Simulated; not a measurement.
## Point defects in BeO

Take an 8-atom supercell of BeO in the wurtzite structure (space group P6_3mc, No. 186; a = 2.690 Å, c = 4.370 Å) at its relaxed geometry as the base.

One neutral defect a cell, atoms relaxed at fixed cell.

Level of theory: r2SCAN (PAW; 500 eV plane waves; no spin-orbit coupling).

```tsv
variant	largest displacement of a host atom from its site in the perfect cell	pressure
perfect supercell	–	0.0 GPa
O vacancy, symmetric start	0.04 Å	-6.3 GPa
O interstitial (started 1.65 Å from the nearest host atom), symmetric start	0.53 Å	52.0 GPa
O interstitial (started 1.72 Å from the nearest host atom)	(withheld)	(withheld)
S on a O site	0.34 Å	58.1 GPa
Be vacancy	(withheld)	6.2 GPa
```

Question: Complete the table.

Answer: 
- O interstitial (started 1.72 Å from the nearest host atom), largest displacement of a host atom from its site in the perfect cell: 1.12 Å
- O interstitial (started 1.72 Å from the nearest host atom), pressure: 45.4 GPa
- Be vacancy, largest displacement of a host atom from its site in the perfect cell: 0.26 Å

The magnetic state is the one reached from the starting moments; the real material's order can differ, and small cells can't hold many antiferromagnetic ones. The cell is small, so the values are those of an ordered compound at a high defect concentration; dilute-limit values will differ. The mesh was chosen for an insulator and is coarse for the gapless case. Defects with a symmetric start kept the site's symmetry and may sit on a saddle; the others started slightly shaken. Seeded moments were not kept for O vacancy, O interstitial (started 1.72 Å from the nearest host atom) and S on a O site.
